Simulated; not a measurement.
The parent structure is PbS (space group Cmcm, No. 63; a cell from a computed database, its experimental status unchecked; a molecular crystal).

```
PbS
1.0
    2.05567    -5.81315     0.00000
    2.05567     5.81315     0.00000
    0.00000     0.00000     4.26915
Pb S
2 2
Cartesian
  2.05567  -4.33849   3.20187
  2.05567   4.33849   1.06729
  2.05567  -1.63413   3.20187
  2.05567   1.63413   1.06729
```

Cartesian axes are those of the cell as printed.

Calculations: PBE-D3(BJ)/PAW, no spin-orbit coupling, earlier PAW set.

Now apply this change: an isotropic linear strain of −1.00 %, atoms relaxed at fixed cell.

Question: Predict the stress tensor and what it implies for the stiffness.

Answer: Stress of the strained cell less that of the base (GPa, compression positive):
```
   1.63    0.00    0.00
   0.00    0.95    0.00
   0.00    0.00    1.73
```

Then B = −ΔP/(ΔV/V₀) with ΔV/V₀ = -0.0297 gives secant stiffness values (nonlinear terms included at this strain): B (at held cell shape, above the free-shape value) ≈ 48 GPa.

No phonon test of stability was made. The D3 term's C6 switches between coordination references near this geometry, which can add small steps to energies. This is not the structure that PbS has at room temperature and ambient pressure.
